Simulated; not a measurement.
We consider SnO₂ (model structure, started from the polar ZrO2 type, Pbcn, No. 60, 12 atoms in the cell), described by PBEsol (PAW).

Settings: plane-wave cutoff 520 eV, 6×8×8 k mesh (along the axes of the cell as run), Fermi–Dirac smearing 0.01 eV, scalar-relativistic PAW data made under PBE.

Cell (relaxed at this level):

```yaml
crystal:
  lattice:
    - [5.75036, 0.00000, 0.00000]
    - [0.00000, 4.74375, 0.00000]
    - [0.00000, 0.00000, 5.24815]
  atoms:
    - { symbol: Sn, position: [0.08354, 0.25000, 0.28534] }
    - { symbol: Sn, position: [0.91646, 0.75000, 0.78534] }
    - { symbol: Sn, position: [0.58354, 0.75000, 0.28534] }
    - { symbol: Sn, position: [0.41646, 0.25000, 0.78534] }
    - { symbol: O, position: [0.35554, 0.01914, 0.11306] }
    - { symbol: O, position: [0.64446, 0.98086, 0.61306] }
    - { symbol: O, position: [0.85554, 0.98086, 0.11306] }
    - { symbol: O, position: [0.14446, 0.01914, 0.61306] }
    - { symbol: O, position: [0.14445, 0.48086, 0.95760] }
    - { symbol: O, position: [0.85555, 0.51914, 0.45760] }
    - { symbol: O, position: [0.64445, 0.51914, 0.95760] }
    - { symbol: O, position: [0.35555, 0.48086, 0.45760] }
```

**Question.** Estimate the band gap and smallest direct gap on the k points sampled that the calculation returns.

**Answer.** 
- band gap: 1.25 eV
- smallest direct gap on the k points sampled: 1.26 eV

Note: the relaxation could raise the start's symmetry but not lower it, so the cell can be a saddle point.

Spin–orbit coupling is not included.

Static lattice: no zero-point or thermal effects.

The result took very roughly 110 core-seconds.

A model structure was made by putting elements into a prototype or built by hand; it is no filed structure, need not be a known phase, and can be a saddle point held by its symmetry.

The program is a first-principles code.
